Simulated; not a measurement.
We look at the work of separation: the energy to part the stack into its two relaxed parts, divided by the in-plane area. Reaction: cell A → cell B + cell C.

Cell A: a slab of SnTe (rock salt, Fm-3m) cut along (100), 12 atoms, square cell of 4.53 Å (20.5 Å²), symmetry Pmn2₁, 16.1 Å thick under 16 Å of vacuum, in-plane vectors held at the crystal's; planes from bottom to top: SnTe × 6; all atoms within 0.5 Å of the crystal's sites, so no reconstruction; spin state with PBE: run without spin, k-point mesh 7×7×1.
```yaml
crystal:
  lattice:
    - [4.53262, 0.00000, 0.00000]
    - [0.00000, 4.53262, 0.00000]
    - [0.00000, 0.00000, 31.79397]
  atoms:
    - { symbol: Sn, position: [0.03625, 0.00000, 0.25337] }
    - { symbol: Te, position: [0.49996, 0.50000, 0.24718] }
    - { symbol: Te, position: [0.00080, 0.00000, 0.34721] }
    - { symbol: Sn, position: [0.52070, 0.50000, 0.34206] }
    - { symbol: Sn, position: [0.03228, 0.00000, 0.45373] }
    - { symbol: Te, position: [0.50294, 0.50000, 0.44947] }
    - { symbol: Te, position: [0.00294, 0.00000, 0.55053] }
    - { symbol: Sn, position: [0.53228, 0.50000, 0.54627] }
    - { symbol: Sn, position: [0.02070, 0.00000, 0.65794] }
    - { symbol: Te, position: [0.50080, 0.50000, 0.65279] }
    - { symbol: Te, position: [0.99996, 0.00000, 0.75282] }
    - { symbol: Sn, position: [0.53625, 0.50000, 0.74663] }
```

Cell B: a slab of SnTe (rock salt, Fm-3m) cut along (100), 8 atoms, square cell of 4.53 Å (20.5 Å²), symmetry Pmn2₁, 9.7 Å thick under 16 Å of vacuum, in-plane vectors held at the crystal's; planes from bottom to top: SnTe × 4; all atoms within 0.5 Å of the crystal's sites, so no reconstruction; spin state with PBE: run without spin, k-point mesh 7×7×1.
```yaml
crystal:
  lattice:
    - [4.53262, 0.00000, 0.00000]
    - [0.00000, 4.53262, 0.00000]
    - [0.00000, 0.00000, 25.47638]
  atoms:
    - { symbol: Sn, position: [0.03327, 0.00000, 0.31887] }
    - { symbol: Te, position: [0.50212, 0.50000, 0.31001] }
    - { symbol: Te, position: [0.00310, 0.00000, 0.43539] }
    - { symbol: Sn, position: [0.52345, 0.50000, 0.42750] }
    - { symbol: Sn, position: [0.02345, 0.00000, 0.57250] }
    - { symbol: Te, position: [0.50310, 0.50000, 0.56461] }
    - { symbol: Te, position: [0.00212, 0.00000, 0.68999] }
    - { symbol: Sn, position: [0.53327, 0.50000, 0.68113] }
```

Cell C: a sheet of composition Sn2Te2 laid out as a (100) plane of SnTe (rock salt, Fm-3m), 4 atoms, square cell of 4.53 Å (20.5 Å²), symmetry Pmn2₁, 3.2 Å thick under 16 Å of vacuum, in-plane vectors held at the crystal's; planes from bottom to top: SnTe × 2; all atoms within 0.5 Å of the crystal's sites, so no reconstruction; a model cell; spin state with PBE: run without spin, k-point mesh 7×7×1.
```yaml
crystal:
  lattice:
    - [4.53262, 0.00000, 0.00000]
    - [0.00000, 4.53262, 0.00000]
    - [0.00000, 0.00000, 19.15879]
  atoms:
    - { symbol: Sn, position: [0.01924, 0.00000, 0.43049] }
    - { symbol: Te, position: [0.51173, 0.50000, 0.41692] }
    - { symbol: Te, position: [0.01173, 0.00000, 0.58308] }
    - { symbol: Sn, position: [0.51924, 0.50000, 0.56951] }
```

Computed with an electronic-structure code (plane waves, PAW), its PAW set soft_1, cutoff 420 eV, 500 eV for r2SCAN. The structures are at rest with PBE, within the held lattices; other levels are single points on them. HSE06 runs on coarser k-point meshes, mended by the PBE difference between the two meshes. Neutral cells; Fermi-Dirac smearing of at most 0.05 eV in the solids, energies taken to zero width. The lattices are those relaxed with PBE or held as stated, so at other levels the solids can be strained, which adds to the spread. A dispersion term (D3(BJ), or D4 for r2SCAN) was computed beside these levels and is taken off wherever the name lacks it. Nuclei at rest; no vibrational terms. Cells are local rest points, mostly with their start's symmetry. The runs are scalar-relativistic, without spin-orbit coupling. No correction for cell size. Cell C has symmetry Pmn2₁ and got no random move, so less symmetric positions, which may lie lower, weren't tried.

Question: Predict the value from HSE06.

Answer: 0.18 J/m², for cell A → cell B + cell C.

Question: How does the value move with the functional?

Answer: 
| Functional | value (J/m²) | less HSE06 |
|---|---|---|
| PBE | 0.19 | 0.01 |
| r2SCAN | 0.25 | 0.07 |

The levels span 0.07 J/m², from HSE06 (0.18) to r2SCAN (0.25).

The program is a first-principles code.
